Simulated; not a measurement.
Base system: GaN in the wurtzite structure (space group P6_3mc, No. 186; a = 3.1827 Å, c = 5.1857 Å).

Perturbation: cell and atoms relaxed at a pressure of 9 GPa.

Levels (PAW, earlier PAW set): PBEsol (420 eV, no SOC); r2SCAN (500 eV, no spin-orbit coupling); HSE06 (420 eV, no SOC); PBEsol+SOC (420 eV, with spin-orbit coupling).

One geometry, relaxed with PBEsol, under each level:

The valence-band top lists the three highest levels at Γ (Kramers pairs under SOC), from the VBM.

```json
[
 {"level": "PBEsol", "band gap": "2.16 eV", "lowest conduction level above the VBM at special points": "Γ 2.16 eV; L 4.43 eV; A 4.48 eV; K 4.98 eV", "valence-band top at Γ": "0.00, 0.00, -0.05 eV", "electron mass": "0.18 mₑ along c, 0.19 mₑ across (at Γ)", "pressure": "90.0 kbar"},
 {"level": "r2SCAN", "band gap": "2.65 eV", "lowest conduction level above the VBM at special points": "Γ 2.65 eV; L 5.04 eV; A 5.08 eV; K 5.58 eV", "valence-band top at Γ": "–", "electron mass": "0.19 mₑ along c, 0.21 mₑ across (at Γ)", "pressure": "93.6 kbar"},
 {"level": "HSE06", "band gap": "3.52 eV", "lowest conduction level above the VBM at special points": "Γ 3.52 eV; L 5.84 eV; A 6.00 eV", "valence-band top at Γ": "–", "electron mass": "–", "pressure": "–"},
 {"level": "PBEsol+SOC", "band gap": "2.16 eV", "lowest conduction level above the VBM at special points": "Γ 2.16 eV; L 4.42 eV; A 4.48 eV; K 4.97 eV", "valence-band top at Γ": "0.00, 0.00, -0.06 eV", "electron mass": "0.18 mₑ along c, 0.19 mₑ across (at Γ)", "pressure": "89.7 kbar"}
]
```

Single points use the geometry relaxed with PBEsol. Their cutoffs differ, which shifts pressures a little. The spin-orbit shifts are approximate. Load acts through the strain it causes; cell and atoms are relaxed under it. Masses are band curvatures over ±0.01 Å⁻¹ around the edge. No phonon test of stability was made. GaN turns to the denser rock-salt phase only at pressures far above 9 GPa; that phase was not computed.
